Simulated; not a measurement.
Output of an unnamed-code run (abridged):

```
WARN basis.ecutwfc = 420 eV, the default
WARN dft: RAYON_NUM_THREADS=1 ignored (pool sized by the plan → 1); use --threads N
Pseudopotentials: kind: paw
Pseudopotential: Ti, paw, valence charge 12
Pseudopotential: Pt, paw, valence charge 18
Crystal: 4 atoms, lattice volume = 60.236 Å³
Basis set: ecut = 420 eV, 1189 PW (Γ), exchange–correlation on 54×54×54 points (8 copies of the dense FFT grid, shifted against one another)
Bands: 40, of which v1, the nominal top of the filled ones, is band 33 counted from 1 (32 counted from 0)
Symmetry: 1 space group operations
Space group: P1 (ITA 1), of the structure as read, at distance tolerance 3.9e-5 Å
k-points: 63 of 125 (time reversal used)
Initial density: superposition of atomic densities (chi_scale 0.1, normalization cell, long waves kept (reshape's long-wave potential 0.00 eV rms))
Initial wavefunctions: pseudopotential atomic-orbital guess
Eigensolver: davidson
Functional: x = pbe(κ = 0.804, μ = 0.2195149727645171), c = pbe(β = 0.06672455060314922)
SCF iter   1: F=—  HF=-40088.781486 eV  |F-HF|=—  |Δ(HF+E_count)|=         —  Δρ=3.96e-1  dr2=1.80e2  ethr=3.10e-3  ⟨swp⟩=4.3  Hψ=7623  notcnv=0
all-band conjugate gradients solve this SCF's bands
preconditioner: auto → Kerker (q_TF=auto, 2.770 Å⁻¹)
SCF iter   2: F=—  HF=-40078.765026 eV  |F-HF|=—  |Δ(HF+E_count)|=    1.00e1  Δρ=1.49e-1  dr2=2.81e1  ethr=3.10e-3  ⟨swp⟩=2.2  Hψ=4682  notcnv=0  defer=93
SCF iter   3: F=—  HF=-40077.086085 eV  |F-HF|=—  |Δ(HF+E_count)|=    1.68e0  Δρ=2.12e-2  dr2=1.48e-1  ethr=3.10e-3  ⟨swp⟩=2.7  Hψ=4302  notcnv=0  defer=62
SCF iter   4: F=—  HF=-40077.075877 eV  |F-HF|=—  |Δ(HF+E_count)|=   1.02e-2  Δρ=6.36e-3  dr2=3.32e-2  ethr=2.24e-4  ⟨swp⟩=2.2  Hψ=4488  notcnv=0  defer=66
SCF iter   5: F=—  HF=-40077.071392 eV  |F-HF|=—  |Δ(HF+E_count)|=   4.48e-3  Δρ=2.06e-3  dr2=6.77e-3  ethr=5.03e-5  ⟨swp⟩=2.9  Hψ=3836  notcnv=0  defer=66
SCF iter   6: F=—  HF=-40077.070294 eV  |F-HF|=—  |Δ(HF+E_count)|=   1.10e-3  Δρ=5.18e-4  dr2=3.62e-4  ethr=1.03e-5  ⟨swp⟩=2.6  Hψ=4104  notcnv=0  defer=66
SCF iter   7: F=—  HF=-40077.070244 eV  |F-HF|=—  |Δ(HF+E_count)|=   4.94e-5  Δρ=1.52e-4  dr2=1.32e-5  ethr=5.49e-7  ⟨swp⟩=2.3  Hψ=3329  notcnv=0  defer=66
SCF iter   8: F=—  HF=-40077.070226 eV  |F-HF|=—  |Δ(HF+E_count)|=   1.82e-5  Δρ=4.28e-5  dr2=1.49e-6  ethr=2.00e-8  ⟨swp⟩=2.0  Hψ=3439  notcnv=0  defer=66
SCF iter   9: F=—  HF=-40077.070226 eV  |F-HF|=—  |Δ(HF+E_count)|=   1.41e-7  Δρ=1.20e-5  dr2=1.48e-7  ethr=2.26e-9  ⟨swp⟩=1.0  Hψ=2455  notcnv=0  defer=66
SCF iter  10: F=-40077.070226 eV  HF=-40077.070226 eV  |F-HF|=8.29e-9  |Δ(HF+E_count)|=   9.71e-9  Δρ=3.14e-6  dr2=1.02e-8  ethr=1.52e-10  ⟨swp⟩=7.2  Hψ=7981  notcnv=0
SCF 1 converged in 10 iterations: F = -40077.070226 eV  dr2 = 1.02e-8
SCF converged after 10 iterations
Free energy (F): -40077.070226 eV
Harris-Foulkes:  -40077.070226 eV  (|F-HF|=8.29e-9)
Internal energy: -40077.062682 eV  (E = F + TS)
E sigma→0 (E₀):  -40077.066454 eV
Entropy (-TS):   -0.007544 eV (-1.886 meV/atom)
Fermi energy:    22.096531 eV
--- Per-component energies (eV) ---
  E_band       = -558.419371
  E_kinetic    = 2072.859969
  E_local      = -5274.067015  (includes V_loc(G=0)·N_el)
  E_nonlocal   = 669.095399
  E_hartree    = 2031.722919
  E_xc         = -816.367737
  E_vxc        = -963.983589  (∫ρ·V_xc dr)
  E_paw        = -29492.902723  (= ΣΔE_a)
  E_vpaw       = -1125.769868  (= ΣTr[D̂ρ^β])
  E_aug_tail   = 0.003247  (compensation charges beyond the density's cutoff)
  E_ewald      = -9267.406741
  E_smearing   = -0.007544  (= −TS)
  E_closure    = -0.000000  (closes the sum)
  Σ components = -40077.070226   (vs F -40077.070226, Δ=0.00e0)
--- Forces (eV/Å), atoms counted from 1 ---
  atom   1  Ti     0.12785381    -0.41032560    -0.35058178
  atom   2  Pt    -0.75591730     0.83152946     0.42085661
  atom   3  Pt     0.65174085    -1.23820436     0.41834280
  atom   4  Pt    -0.02367520     0.81701076    -0.48860876
  max |Σ_I F_I| component: 1.03e-5 eV/Å
--- Stress (GPa, compression-positive) ---
        7.213607      -1.248195      -0.080350
       -1.248195       7.424961       0.020259
       -0.080350       0.020259       6.470693
  P = ⅓ Tr σ = 7.0364 GPa (70.364 kbar)
  The stress holds the Pulay correction. Without it, at fixed plane waves, as pw.x and ABINIT print it: P = 6.9536 GPa
--- Band table (eV; the first three rows and the last of 63) ---
  k-point 0: bands = ["-77.0156", "-76.9840", "-76.9747", "-36.0579", "-31.3334", "-31.3207", "-31.3076", "-31.1407", "-31.1331", "-31.1276", "-30.9882", "-30.9855", "-30.9797", "-12.2915", "-12.2868", "-12.2845", "12.0060", "14.7889", "15.1472", [...]
  k-point 1: bands = ["-77.0128", "-76.9862", "-76.9754", "-36.0586", "-31.3172", "-31.2983", "-31.2849", "-31.1501", "-31.1395", "-31.1241", "-31.0195", "-30.9977", "-30.9886", "-12.2973", "-12.2922", "-12.2866", "12.5193", "15.0976", "15.3175", [...]
  k-point 2: bands = ["-77.0062", "-76.9920", "-76.9761", "-36.0597", "-31.2861", "-31.2585", "-31.2186", "-31.1659", "-31.1582", "-31.1219", "-31.0932", "-31.0156", "-31.0070", "-12.3126", "-12.2953", "-12.2895", "13.7978", "15.4153", "15.7833", [...]
  k-point 62: bands = ["-77.0020", "-76.9933", "-76.9789", "-36.0592", "-31.3184", "-31.2560", "-31.2381", "-31.1888", "-31.1542", "-31.0967", "-31.0676", "-31.0097", "-31.0008", "-12.3067", "-12.3032", "-12.2933", "14.3897", "15.6645", "16.0916", [...]
```

The structure:

```
CELL_PARAMETERS angstrom
      3.92000     0.00000     0.00000
      0.00000     3.92000     0.00000
      0.00000     0.00000     3.92000
ATOMIC_POSITIONS crystal
  Ti 0.99370 0.01374 0.01280
  Pt 0.01022 0.48850 0.49204
  Pt 0.48836 0.01025 0.49282
  Pt 0.50772 0.48751 0.00234
```

Task: What input produced this log?

Result: Other spellings and defaults could give the same log, and not every line can be read from it. The input that was run (DFT, PBE, plane waves, PAW files):

Unnamed-code input:
```yaml
crystal:
  lattice:
    - [3.920000, 0.000000, 0.000000]
    - [0.000000, 3.920000, 0.000000]
    - [0.000000, 0.000000, 3.920000]
  atoms:
    - { symbol: Ti, position: [-0.006298, 0.013743, 0.012803] }
    - { symbol: Pt, position: [0.010221, 0.488502, 0.492037] }
    - { symbol: Pt, position: [0.488360, 0.010246, 0.492819] }
    - { symbol: Pt, position: [0.507717, 0.487509, 0.002341] }
kpoints:
  mp_grid:
    grid: [5, 5, 5]
hamiltonian:
  xc: pbe
  pseudopotentials:
    paw: { folder: ./paw }
    kind: paw
scf:
  occupations:
    method: gaussian
    width: 0.0073 Ry
output:
  forces: true
  eigenvalues: true
  stress: true
```

The starting cell has typed, rounded lattice constants, without a prior relaxation at this level. Its atoms were displaced at random from the sites of space group no. 221. Spin-orbit coupling is off. Spin polarisation is off. With a pressure of about 7 GPa the cell is away from its equilibrium volume at this level. Forces in this geometry exceed 1 eV/Å. The unnamed code's pressure includes its estimate of the finite-basis (Pulay) stress.

The unnamed code is a first-principles code.
